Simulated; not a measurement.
**A self-consistent single point of TiSi₂ (C2, 6 atoms in the cell) with the unnamed code**

Method: PBE (plane waves, PAW; the unnamed code).

The input file:

Unnamed-code input:
```yaml
# TiSi2
crystal:
  lattice:
    - [0.000000, 4.129868, 4.275689]
    - [2.396679, 0.000000, 4.275689]
    - [2.396679, 4.129868, 0.000000]
  atoms:
    - { symbol: Ti, position: [0.505847, 0.505847, 0.494153] }
    - { symbol: Ti, position: [0.750000, 0.750000, 0.750000] }
    - { symbol: Si, position: [0.837430, 0.162570, 0.837430] }
    - { symbol: Si, position: [0.162570, 0.837430, 0.162570] }
    - { symbol: Si, position: [0.412570, 0.087430, 0.412570] }
    - { symbol: Si, position: [0.087430, 0.412570, 0.087430] }
basis:
  ecutwfc: 420.0 eV
kpoints:
  mp_grid:
    grid: [5, 5, 5]
hamiltonian:
  xc: pbe
  pseudopotentials:
    kind: paw
scf:
  occupations:
    method: gaussian
    width: 0.1 eV
output:
  forces: true
  eigenvalues: true
  stress: true
```

Output (repeated stretches shortened):

```
WARN dft: RAYON_NUM_THREADS=1 ignored (pool sized by the plan → 1); use --threads N
Pseudopotentials: kind: paw
Pseudopotential: Ti, paw, valence charge 12
Pseudopotential: Si, paw, valence charge 4
Crystal: 6 atoms, lattice volume = 84.641 Å³
Basis set: ecut = 420 eV, 1627 PW (Γ), exchange–correlation on 80×72×64 points (8 copies of the dense FFT grid, shifted against one another)
Bands: 26, of which v1, the nominal top of the filled ones, is band 20 counted from 1 (19 counted from 0)
Symmetry: 2 space group operations
Space group: C2 (ITA 5), of the structure as read, at distance tolerance 4.4e-5 Å
k-points: 39 of 125 (time reversal used)
Initial density: superposition of atomic densities (neutral atoms: chi_scale 0, normalization atom), corrected by the library's trained network
Initial wavefunctions: pseudopotential atomic-orbital guess
Eigensolver: davidson
Functional: x = pbe(κ = 0.804, μ = 0.2195149727645171), c = pbe(β = 0.06672455060314922)
SCF iter   1: F=—  HF=-7545.885111 eV  |F-HF|=—  |Δ(HF+E_count)|=         —  Δρ=3.92e-3  dr2=1.60e-2  ethr=1.77e-3  ⟨swp⟩=6.1  Hψ=5020  notcnv=0
all-band conjugate gradients solve this SCF's bands
preconditioner: auto → Kerker (q_TF=auto, 2.408 Å⁻¹)
SCF iter   2: F=—  HF=-7545.883704 eV  |F-HF|=—  |Δ(HF+E_count)|=   1.41e-3  Δρ=1.89e-3  dr2=2.92e-3  ethr=3.99e-5  ⟨swp⟩=1.2  Hψ=1333  notcnv=0
SCF iter   3: F=—  HF=-7545.883724 eV  |F-HF|=—  |Δ(HF+E_count)|=   1.96e-5  Δρ=5.49e-4  dr2=2.63e-4  ethr=7.29e-6  ⟨swp⟩=2.6  Hψ=1377  notcnv=0
SCF iter   4: F=—  HF=-7545.883706 eV  |F-HF|=—  |Δ(HF+E_count)|=   1.82e-5  Δρ=8.55e-5  dr2=6.04e-6  ethr=6.57e-7  ⟨swp⟩=2.0  Hψ=1305  notcnv=0
SCF iter   5: F=—  HF=-7545.883699 eV  |F-HF|=—  |Δ(HF+E_count)|=   6.88e-6  Δρ=1.64e-5  dr2=1.49e-7  ethr=1.51e-8  ⟨swp⟩=2.0  Hψ=1383  notcnv=0
SCF iter   6: F=-7545.883699 eV  HF=-7545.883699 eV  |F-HF|=5.64e-9  |Δ(HF+E_count)|=   3.48e-8  Δρ=2.94e-6  dr2=8.05e-9  ethr=2.50e-10  ⟨swp⟩=8.3  Hψ=4158  notcnv=0
SCF 1 converged in 6 iterations: F = -7545.883699 eV  dr2 = 8.05e-9
SCF converged after 6 iterations
Free energy (F): -7545.883699 eV
Harris-Foulkes:  -7545.883699 eV  (|F-HF|=5.64e-9)
Internal energy: -7545.870721 eV  (E = F + TS)
E sigma→0 (E₀):  -7545.877210 eV
Entropy (-TS):   -0.012978 eV (-2.163 meV/atom)
Fermi energy:    12.420362 eV
--- Per-component energies (eV) ---
  E_band       = -218.790249
  E_kinetic    = 718.727775
  E_local      = -2034.781442  (includes V_loc(G=0)·N_el)
  E_nonlocal   = 116.895280
  E_hartree    = 886.678611
  E_xc         = -423.176318
  E_vxc        = -441.100432  (∫ρ·V_xc dr)
  E_paw        = -4146.072231  (= ΣΔE_a)
  E_vpaw       = -351.884730  (= ΣTr[D̂ρ^β])
  E_aug_tail   = 0.000257  (compensation charges beyond the density's cutoff)
  E_ewald      = -2664.142654
  E_smearing   = -0.012978  (= −TS)
  E_closure    = 0.000000  (closes the sum)
  Σ components = -7545.883699   (vs F -7545.883699, Δ=0.00e0)
--- Forces (eV/Å), atoms counted from 1 ---
  atom   1  Ti    -0.00000000     0.00000000    -0.73133630
  atom   2  Ti     0.00000000     0.00000000     0.08013893
  atom   3  Si    -0.00628826     0.03880801     0.03469264
  atom   4  Si     0.00628826    -0.03880801     0.03469264
  atom   5  Si     0.15758385    -0.04858620     0.29090345
  atom   6  Si    -0.15758385     0.04858620     0.29090345
  max |Σ_I F_I| component: 5.18e-6 eV/Å
--- Stress (GPa, compression-positive) ---
        0.418498      -0.576400       0.000000
       -0.576399      -0.106382       0.000000
        0.000000       0.000000       2.173311
  P = ⅓ Tr σ = 0.8285 GPa (8.285 kbar)
  The stress holds the Pulay correction. Without it, at fixed plane waves, as pw.x and ABINIT print it: P = 0.7990 GPa
--- Band table (eV; the first three rows and the last of 39) ---
  k-point 0: bands = ["-43.7604", "-43.7326", "-20.1408", "-20.1399", "-20.0528", "-20.0421", "-20.0263", "-20.0175", "-0.0332", "5.8190", "6.7580", "7.1454", "7.5091", "8.7662", "8.7708", "10.0068", "10.2532", "10.4454", "10.7313", "11.1560", [...]
  k-point 1: bands = ["-43.7582", "-43.7347", "-20.1445", "-20.1338", "-20.0644", "-20.0400", "-20.0258", "-20.0159", "0.3791", "5.3269", "5.4858", "6.9587", "7.8319", "8.6151", "9.4985", "9.5910", "10.5838", "10.6882", "11.3542", "11.3886", [...]
  k-point 2: bands = ["-43.7535", "-43.7392", "-20.1510", "-20.1205", "-20.0864", "-20.0366", "-20.0252", "-20.0129", "1.4824", "3.6100", "4.8700", "6.7671", "7.5312", "8.0650", "9.6367", "10.3503", "10.4965", "11.3952", "12.1819", "12.4021", [...]
  k-point 38: bands = ["-43.7510", "-43.7417", "-20.1246", "-20.1153", "-20.0883", "-20.0720", "-20.0190", "-20.0145", "2.0240", "3.0708", "4.7515", "5.2549", "8.9295", "9.5589", "10.2225", "10.3138", "10.5694", "10.6782", "11.4041", "11.7317", [...]
```

The run converged in 6 iterations.

The starting cell comes from a database of computed structures (which also holds hypothetical and non-ambient phases and stackings), without a prior relaxation at this level. Its lattice was rescaled by up to half a per cent. One atom was moved a little off its site on purpose. Spin polarisation is off. The unnamed code's pressure includes its estimate of the finite-basis (Pulay) stress.
